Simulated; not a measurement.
Chalcopyrite LiInTe2 was calculated with BLYP (PAW).

Run with plane-wave cutoff 520 eV, 8×8×8 k mesh, Fermi–Dirac smearing 0.01 eV, scalar-relativistic PAW data made under PBE.

Results at a series of volumes:

| V (Å³/atom) | E − E_lowest (meV/atom) | P (GPa) |
|---|---|---|
| 34.787 | 4.01 | 0.917 |
| 35.512 | 0.97 | 0.435 |
| 36.237 | 0.00 | 0.003 |
| 36.961 | 0.88 | -0.386 |
| 37.686 | 3.40 | -0.729 |

Q: Estimate the bulk modulus from the pressures at 35.512 and 36.961 Å³/atom, and compare it with a fit to all energies.

A: B = −V dP/dV. Between V = 35.512 and 36.961 Å³/atom, dP/dV = (-0.386 − (0.435))/(36.961 − 35.512) = -0.567 GPa per Å³/atom; at the midpoint 36.236 Å³/atom this gives B ≈ 20.5 GPa. The third-order Birch–Murnaghan fit gives V0 = 36.242 Å³/atom, B0 = 20.4 GPa, B′ = 4.6, which lies within 1 % of that estimate.

Shape and atoms are relaxed at each volume.

Note: the cell is over a tenth larger than the published one: the level's own overestimate first of all, though another phase or state, or a fault of the published cell, is possible; the bulk modulus comes from volumes at which shape and atoms were relaxed.

Spin–orbit coupling is not included.
